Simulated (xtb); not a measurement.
xtb 6.7.1, GFN2-xTB: Al(I)(NMe2)2 (C[N](C)[Al]([I])[N](C)C), 20 atoms. The geometry is a generated start, not checked to be a minimum at this level.

```
Item                                                                                                            Value
------------------------  -------------------------------------------------------------------------------------------
method                                                                                                       GFN2-xTB
--acc                                                                                                     1 (default)
--etemp (K)                                                                                             300 (default)
detailed input (--input)  none: ANC optimiser, Lindh (1995) Hessian, microcycle=20, maxdispl=1.0, hlow=0.01 (default)
basis functions                                                                                                    56
valence electrons                                                                                                  48
```

```xyz
20

Al    -0.5851    -0.8561     0.0340
I     -2.0522    -2.9047     0.0906
N      0.1347    -0.3737    -1.5399
C      1.0378     0.7582    -1.6620
C     -0.0917    -1.0268    -2.8169
H      2.0197     0.4401    -2.0328
H      0.6389     1.5076    -2.3550
H      1.1664     1.2192    -0.6809
H     -0.5198    -0.3260    -3.5429
H      0.8455    -1.4167    -3.2319
H     -0.7850    -1.8597    -2.6923
N     -0.3124     0.0721     1.5436
C      0.8815     0.0207     2.3717
C     -1.2962     0.9997     2.0834
H      1.3542     1.0072     2.4524
H      0.6419    -0.3220     3.3854
H      1.5977    -0.6729     1.9290
H     -1.6194     0.6976     3.0865
H     -0.8876     2.0153     2.1506
H     -2.1688     1.0209     1.4276
```

The structure is relaxed from this start with --opt LEVEL for the levels crude, sloppy, loose, lax, normal, tight, vtight, extreme, once each. Up to the end of the extreme run atoms move by at most 1.9 Å along an axis.

Question: What is the loosest level that ends within 1 meV of the extreme run, and how many cycles does it take?

Answer: normal: 32 cycles against 43, ending 0.10 meV above.

```
level    cycles  energy above the extreme run (meV)  gradient norm (eV/Å)
-------  ------  ----------------------------------  --------------------
crude         1                                  96                 0.067
sloppy        1                                  96                 0.067
loose         1                                  96                 0.067
lax           1                                  96                 0.067
normal       32                                0.10                 0.019
tight        34                               0.059                0.0061
vtight       42                          under 0.01                0.0013
extreme      43                                   —                0.0019
```
